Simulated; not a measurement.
System: LiH (model structure, within 0.1 Å of P6₃/mmc, No. 194, 4 atoms in the cell). Method: PBEsol (plane waves, PAW).

Settings: plane-wave cutoff 520 eV, 12×12×8 k mesh (along the axes of the cell as run), Fermi–Dirac smearing 0.01 eV, scalar-relativistic PAW data made under PBE.

Cell (relaxed at this level):

Space group P6₃/mmc (No. 194); a = 3.2333 Å, b = 3.2333 Å, c = 4.0437 Å, α = 90.00°, β = 90.00°, γ = 120.00°

```tsv
atom	site	symmetry	x	y	z
Li	2c	-6m2	0.3333	0.6667	0.2500
H	2d	-6m2	0.6667	0.3333	0.2500
```

Q: Give the computed band gap and bulk modulus.

A: 
* **band gap**: 1.52 eV (on the SCF k mesh)
* **bulk modulus**: 30.4 GPa

Note: the bulk modulus is −V dP/dV from two relaxed cells at ±2 % in volume.

Computed values are for the static lattice.

A model structure was made by putting elements into a prototype or built by hand; it is no filed structure, need not be a known phase, and can be a saddle point held by its symmetry.
